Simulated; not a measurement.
A short convergence ladder for FeSi (R3, 8 atoms in the cell)

```
CELL_PARAMETERS angstrom
      4.46755     0.00000     0.00000
      0.00000     4.46755     0.00000
      0.00000     0.00000     4.46755
ATOMIC_POSITIONS crystal
  Fe 0.86300 0.63700 0.36300
  Fe 0.36300 0.86300 0.63700
  Fe 0.14346 0.14346 0.14346
  Fe 0.63700 0.36300 0.86300
  Si 0.15700 0.34300 0.65700
  Si 0.65700 0.15700 0.34300
  Si 0.84300 0.84300 0.84300
  Si 0.34300 0.65700 0.15700
```

Base method: PBE (plane waves, PAW).

Base settings: basis.ecutwfc = 30.9 Ry; kpoints.mp_grid.grid = 6 6 6; hamiltonian.xc = pbe; hamiltonian.pseudopotentials = {kind: paw} (the program's default PAW files); scf.occupations.method = fermi_dirac; scf.occupations.width = 0.0037 Ry.

**The width of Fermi-Dirac smearing**

The mesh stays at the base's, so the ladder's end is converged at best in this setting alone.

Only quantities that move along the ladder and can be compared are tabulated.

```tsv
scf.occupations.width	free energy less the last step's (meV/atom)	pressure (GPa)	largest difference of a force vector from the last step's (eV/Å)
0.0735 Ry	-1209.58	18.29	0.840
0.0367 Ry	-328.27	2.85	0.445
0.0147 Ry	-54.51	-2.16	0.177
0.0073 Ry	-11.20	-3.19	0.077
0.0015 Ry	0.00	-3.58	0.000
```

Widest scf.occupations.width that holds the forces within 0.02 eV/Å: not settled: the last two steps still differ by 0.077 eV/Å, over half the tolerance, so the ladder does not show it.

Widest scf.occupations.width that holds the pressure within 1 GPa of the last step, with all finer ones: 0.0073 Ry; the step before is off by 1.4 GPa.

Widest scf.occupations.width that holds the free energy within 5 meV/atom: not settled: the last two steps still differ by 11 meV/atom, over half the tolerance, so the ladder does not show it.

On the base run: the starting cell has typed, rounded lattice constants, without a prior relaxation at this level. Its lattice was rescaled by up to half a per cent. One atom was moved a little off its site on purpose. Spin polarisation is off. In the base run, with a pressure of about -3 GPa the cell is away from its equilibrium volume at this level. The program's pressure includes its estimate of the finite-basis (Pulay) stress.

Keys are those of the program.
